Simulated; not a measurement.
The parent structure is Ag in the fcc (Cu type) structure (space group Fm-3m, No. 225).

Ag is taken in the cubic space group Fm-3m (No. 225), the fcc (Cu type) structure, Pearson symbol cF4. Cell: a = b = c = 4.1486 Å, α = β = γ = 90.00°. Ag on 4a is coordinated by 12 Ag at 2.933 Å (cuboctahedral). (Neighbours: up to the widest gap in distance over summed covalent radii, below 1.35, at either atom.)
(The calculation used a cell of 1 atom; values per cell refer to that cell.)

The other end (x = 1) is Cu in the fcc (Cu type) structure (space group Fm-3m, No. 225): 11.96 Å³/atom, gap zero.

Method: Kohn–Sham DFT with the PBE functional, run with PAW and 420 eV plane waves, no spin-orbit coupling.

Cu replaces a fraction x of Ag; each row is one arrangement (x, atoms in the cell, starting space group or random), fully relaxed.

One change was made to it. Results:

The shortest interatomic distance shrinks by 0.4077 Å to 2.526 Å; the mixing energy is +0.11 eV/atom (to 0.01 eV only: unlike meshes or grids); the deviation of the volume from the linear (Vegard-type) interpolation is +1.4 %.

### Question
Which change produced these results?
A. x(Cu) = 0.667, 3 atoms, P-3m1
B. x(Cu) = 0.5, 4 atoms, C2/m
C. x(Cu) = 0.25, 4 atoms, Cmmm

### Answer
A, x(Cu) = 0.667, 3 atoms, P-3m1. For comparison, the deviation of the volume from the linear in the other runs: x(Cu) = 0.5, 4 atoms, C2/m gives +0.3 %; x(Cu) = 0.25, 4 atoms, Cmmm gives +0.7 %.

These are small ordered cells, not random alloys; other orderings at the same x differ. No phonon test of stability was made. All final runs are without spin polarisation.
